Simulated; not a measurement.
Worked calculations on one periodic cell of amorphous silicon nitride (Si$_{45}$N$_{60}$): Si45N60, 105 atoms, volume 1160.4 Å³, made by a melt-quench on the CHGNet potential and relaxed with DFT. N atoms were pushed apart under 1.9 Å during the dynamics, to hinder bonds among them. It is a model cell: composition and starting density were chosen by hand, and all elements were melted together. Cycles of charging were run to anneal it. All values below come from PBE, scalar-relativistic without spin-orbit coupling (plane waves to 420 eV, PAW). Sampling: a 2×2×2 Γ-centred mesh; Fermi-Dirac width 0.02 eV; no spin polarisation. Its volume was relaxed, its shape was free, and it stands at a mean pressure of 0.1 GPa with stress components up to 0.1 GPa; the relaxation ran on the zone centre alone. Its density went from a set 3.05 to 3.01 g/cm³. The cell is small and was quenched far faster than a real film, so it is one sample of the glass.

Total energies at the same level (extrapolated to zero smearing): the glass cell -51727.599 eV at 0.1 GPa; beta Si3N4, relaxed, -6901.8097 eV for 14 atoms.

Question: How much energy would crystallisation to that phase release at 0 K?

Answer: Per atom: -51727.599/105 − (-6901.8097/14) = -492.6438 − (-492.9864) = +0.3426 eV. A formula unit has 7 atoms, so this is 7 × 0.3426 = 2.398 eV, or 231 kJ/mol (1 eV = 96.485 kJ/mol). Read it as an upper bound for a slowly cooled glass; no measured value is set beside it.

Question: Count formal charges (Si +4, N -3). What does the count lead one to expect at the Fermi level, and what does the calculation give?

Answer: 45 × (+4) + 60 × (-3) = 0. The charges balance, so the anion-derived valence states can be full and a gap can open. On this mesh the highest filled and lowest empty level lie 2.07 eV apart; localised defect or tail levels set that (at the zone centre the more localised edge state sits most on one N atom with neighbours Si 1.65 Å, Si 1.65 Å), and the nearest spread-out levels lie 3.2 eV apart.

Four energies for a hole at PBE on the zone centre alone (charged cells in a uniform background, spin-polarised): neutral at the neutral geometry -51727.458 eV; charged at the neutral geometry -51735.326 eV; charged and relaxed -51735.597 eV; neutral at the charged geometry -51726.900 eV.

Question: Find the two relaxation energies and their sum, the reorganisation energy.

Answer: On charging: -51735.326 − (-51735.597) = 0.271 eV. On discharging: -51726.900 − (-51727.458) = 0.558 eV. The sum is 0.829 eV. The carrier's level spreads over 4 of the 105 atoms' worth, so it counts as localised, most on one N atom with neighbours Si 1.65 Å, Si 1.65 Å (neutral geometry). The values are uncorrected: the image energy of a point charge in this cell, 2.84 × 14.40 / (2 × 10.5) = 1.9 eV before screening, is screened by electrons alone at the fixed geometry and by ions too after relaxing, and the carrier can be spread before it relaxes, so each term can be off by up to that value times 1/ε∞, some tenths of an eV. PBE's self-interaction favours spread-out carriers, so a hybrid can localise more.

The cell was scaled and its atoms relaxed again at each volume (the zone centre alone): 1090.8 Å³, 10.04 GPa; 1125.6 Å³, 4.69 GPa; 1160.4 Å³, 0.01 GPa.

Question: Estimate the bulk modulus over this range from B = −dP/d ln V.

Answer: Between the ends: −(0.01 − 10.04) / ln(1160.4/1090.8) = 162 GPa, a mean over the range at 0 K with the atoms relaxed.
